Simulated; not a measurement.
Cost and result by functional for the surface energy of the (111) surface of ScAl3 in its 1x1 cell (cut with top plane 3 Al + Sc, bottom plane 3 Al + Sc), outermost plane spacing 2.37 Å in the ideal cut, in the program (plane waves, PAW). Single points on the PBE structure, on one kind of machine; costs are rough ratios of the slab run's core time (references not counted) to the cheapest single point. r2SCAN's cost holds its higher cutoff (500 against 420 eV). Differences are taken against r2SCAN for comparison alone: no measured value is at hand, so the table doesn't rank accuracy.

Set-up: 24 atoms, Al18Sc6, 11.9 Å thick at the start; mesh 8x8x1; 0.1 eV smearing; dipole correction on; all atoms relaxed; symmetry of the start imposed; no spin, no spin-orbit, no U. These notes are the PBE run's.

```tsv
functional	relative cost	surface energy (J/m²)	less r2SCAN (J/m²)
LDA	1	1.47	0.12
PBEsol	1	1.41	0.05
RPBE	1	1.10	-0.25
r2SCAN	2	1.35	0.00
PBE (the relaxed run's value)	–	1.23	-0.13
```

The values span 0.37 J/m², while the single points' costs differ by a factor of roughly 2. Differences are of unrounded values.

The program is a quantum-chemistry and plane-wave code.
